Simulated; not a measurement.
Start from CrAs in the NiAs type structure (space group P6_3/mmc, No. 194; ferromagnetic; relaxed with 0.1 eV smearing).

```
CELL_PARAMETERS angstrom
      3.57507     0.00000     0.00000
     -1.78754     3.09610     0.00000
      0.00000     0.00000     5.52018
ATOMIC_POSITIONS crystal
  Cr 0.00000 0.00000 0.00000
  Cr 0.00000 0.00000 0.50000
  As 0.33333 0.66667 0.25000
  As 0.66667 0.33333 0.75000
```

Cartesian axes are those of the cell as printed.

Method: PBEsol/PAW, no spin-orbit coupling.

Base values:

| Item | Value |
|---|---|
| Shortest interatomic distance | 2.483 Å |

One thing is altered: the cell is compressed by 2.57 % along x with no lateral relaxation; the atoms relax in the strained cell.

### Question
Estimate the effect on the energy relative to the base.

### Answer
The energy goes up by 5.3 meV/atom.

### Question
Predict the new stress.

### Answer
The stress (xx, yy, zz, yz, xz, xy; compression positive) amounts to (4.3, 2.2, 2.2, 0.0, 0.0, 0.0) GPa.

### Question
How does this affect the largest internal atomic displacement?

### Answer
The largest internal atomic displacement is 0.020 Å.

### Question
Predict the new shortest interatomic distance.

### Answer
The shortest interatomic distance drops by 0.024 Å to 2.459 Å.

Other magnetic orders were not ruled out. Each relaxation kept the symmetry of its starting cell; stability was not tested.
